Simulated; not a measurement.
Consider Si vacancy in SiMo3 (Pm-3n), neutral cell. The step: one Si atom jumps into the vacancy from a nearby Si site; the atom moves 4.24 Å along (-0.50, -0.50, 0.50) of the unit cell; the moving atom starts with neighbours 10 Mo at 2.74, 2 Mo at 2.75 Å and ends with 10 Mo at 2.74, 2 Mo at 2.75 Å. DFT values are from the program (plane-wave PAW, 420 eV unless said) in a cell of 64 host sites, spin-restricted, static, with no finite-size correction. Forms of the defect that were not tried may lie lower. For the PBE band: the saddle point's order was not checked, and it lies on a symmetry element of the cell, where a band can be held.

```json
[
 {"Level": "CHGNet universal potential (has no charge state), its own band", "Forward barrier (eV)": "4.03", "Cost of the band or of the saddle's single point": "-"},
 {"Level": "PBE, a 2×2×2 k-point mesh shifted by half a step, band relaxed", "Forward barrier (eV)": "6.78", "Cost of the band or of the saddle's single point": "roughly 5 core-hours"},
 {"Level": "PBE, a 3×3×3 k-point mesh shifted by half a step, same geometries", "Forward barrier (eV)": "6.68", "Cost of the band or of the saddle's single point": "very roughly 24 core-minutes"},
 {"Level": "r2SCAN at 500 eV, a 2×2×2 k-point mesh shifted by half a step, same geometries", "Forward barrier (eV)": "6.93", "Cost of the band or of the saddle's single point": "very roughly 15 core-minutes"}
]
```

The program is a quantum-chemistry and plane-wave code.
